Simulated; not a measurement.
# La2B (model structure, started from the Ca2N type, R-3m, No. 166, 3 atoms in the cell): properties by level of theory

| level (code) | lattice constant a (Å) | lattice parameter c (Å) | bulk modulus B0 (GPa) |
|---|---|---|---|
| LDA | 3.954 | 16.177 | 17.9 |
| PBE | 3.915 | 20.368 | 21.1 |
| r²SCAN | 3.932 | 20.722 | 21.2 |

Caveats: the bulk modulus is −V dP/dV from two relaxed cells at ±2 % in volume (LDA, PBE, r²SCAN). The program's density-functional and Hartree–Fock values are scalar-relativistic unless marked +SOC, with PAW data made under PBE.

Under LDA the gap between neighbouring La–B–La layers collapses on relaxation, which gives the much shorter c. The LDA row thus describes a more closely stacked structure than the PBE and r²SCAN rows, and its bulk modulus doesn't compare like with like.

The computed numbers hold no vibrational or temperature effects.

A model structure was made by putting elements into a prototype or built by hand; it is no filed structure, need not be a known phase, and can be a saddle point held by its symmetry.

The program is a quantum-chemistry and plane-wave code.
